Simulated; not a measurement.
## Step by step: surface energy of the Sb(1 0 -1 -2) slab, the mean of its two faces

Subject: the surface energy of the Sb(1 0 -1 -2) slab, the mean of its two faces. Reaction: 12 Sb (R-3m) → cell A.

A: a slab of Sb (R-3m) cut along (1 0 -1 -2), 12 atoms, rectangular cell of 4.32 × 4.45 Å (19.2 Å²), symmetry Pmna, 15.2 Å thick under 17 Å of vacuum, in-plane vectors held at the crystal's; planes from bottom to top: Sb2 × 6; all atoms within 0.5 Å of the crystal's sites, but the bonding has changed: the planes have flattened and paired into black-phosphorus-like double layers, which R-3m antimony lacks, so the energy below is that of this rebonded thin film and not of a bulk-like surface; spin state with PBE: run without spin.

The program with PAW potentials; structures come from PBE+D3(BJ) relaxations, nuclei static, no net charge. The program runs with its default PAW set. Other levels take these structures. The lattices are those relaxed with PBE+D3(BJ), so at other levels the solids can be strained, which adds to the spread. A dispersion term (D3(BJ), or D4 for r2SCAN) was computed beside these levels and is taken off wherever the name lacks it. Spin-orbit coupling is left out.

Total energies of the cells in eV, at zero smearing width. They compare only within one column; the weights balance every element.

| cell | atoms | weight | r2SCAN | PBEsol |
|---|---|---|---|---|
| A: Sb(1 0 -1 -2) slab | 12 | +1 | -77988.74820 | -76896.31820 |
| Sb (R-3m) | 2 | −6 | -12998.23311 | -12816.17882 |

r2SCAN: (-77988.74820) − 6 × (-12998.23311) = 0.6504 eV; dividing by 2 × 19.233 Å² and converting at 16.022 J/m² per eV/Å² gives 0.27 J/m².

PBEsol: (-76896.31820) − 6 × (-12816.17882) = 0.7547 eV; dividing by 2 × 19.233 Å² and converting at 16.022 J/m² per eV/Å² gives 0.31 J/m².
